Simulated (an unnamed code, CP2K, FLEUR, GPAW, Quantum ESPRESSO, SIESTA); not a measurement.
Code comparison for FeTe2 (Pnnm, 6 atoms in the cell)

Self-consistent single point.

```
CELL_PARAMETERS angstrom
      5.24405     0.00000     0.00000
      0.00000     6.24277     0.00000
      0.00000     0.00000     3.87446
ATOMIC_POSITIONS crystal
  Fe 0.00000 0.00000 0.00000
  Fe 0.50000 0.50000 0.50000
  Te 0.22433 0.36279 0.00000
  Te 0.77567 0.63721 0.00000
  Te 0.72433 0.13721 0.50000
  Te 0.27567 0.86279 0.50000
```

Shared settings, as the unnamed code writes them: kpoints.mp_grid.grid = 3 3 4; scf.occupations.method = fermi_dirac; scf.occupations.width = 0.1 eV. Potentials and cutoffs stand in the table.

```tsv
code	model	pressure (GPa)	largest force (eV/Å)	cutoff
unnamed code	LDA (PW92), PAW files made with PBE	-6.18	0.295	420 eV
Quantum ESPRESSO	LDA (PZ), PSlibrary PAW (LDA) pseudopotentials	-5.72	0.294	55 Ry
GPAW	LDA (Perdew-Wang 92), GPAW PAW datasets LDA (gpaw-data 1.0.1)	-7.14	0.293	800 eV
CP2K	LDA (Pade form), GPW, DZVP-MOLOPT-SR-GTH basis, GTH-PADE potentials (GTH_POTENTIALS)	-3.30	0.302	grid 600 Ry
FLEUR	LDA (Perdew-Zunger), all-electron FLAPW (FLEUR), scalar-relativistic valence	–	0.300	Kmax 3.5 1/bohr
SIESTA	LDA PW92, numerical atomic orbitals DZP, PseudoDojo LDA standard norm-conserving potentials (rewritten from UPF to PSML)	-6.30	0.625	grid 400 Ry
```

A dash marks a value that a program does not give, or that is left out as unsure.

On the unnamed code's run: spin-orbit coupling is off. Spin polarisation is off, so a magnetic state, if there is one, cannot be reached.

The spread over the programs that give each value: pressure within 3.84 GPa; largest force within 0.332 eV/Å.

CP2K and SIESTA use small atom-centred bases, whose incompleteness enters pressures, forces and empty levels differently from a plane-wave cutoff. FLEUR treats all electrons, but the usual bases taken here (sphere radii, linearisation, local orbitals, empty states) were not tested for convergence, so the values are no reference for the others. The unnamed code's pressure is given at a fixed set of plane waves, as the other plane-wave codes print theirs; with its correction for the finite basis it is -6.10 GPa. The same LDA comes in different parametrisations, which differ slightly. In the pressure, CP2K (by 2.88) lies more than 1 GPa from the median of the plane-wave programs. In the force vectors, SIESTA (by 0.350) lies more than 0.08 eV/Å from the median of the plane-wave programs.

The shared mesh is coarse (it stands for a supercell whose shortest vector is 15 Å), so the values are not converged in it.

The starting cell comes from a database of computed structures (which also holds hypothetical and non-ambient phases and stackings), without a prior relaxation at this level.

Left out of this page: ABINIT (with a known weakness of the program).

Keys are those of the unnamed code.
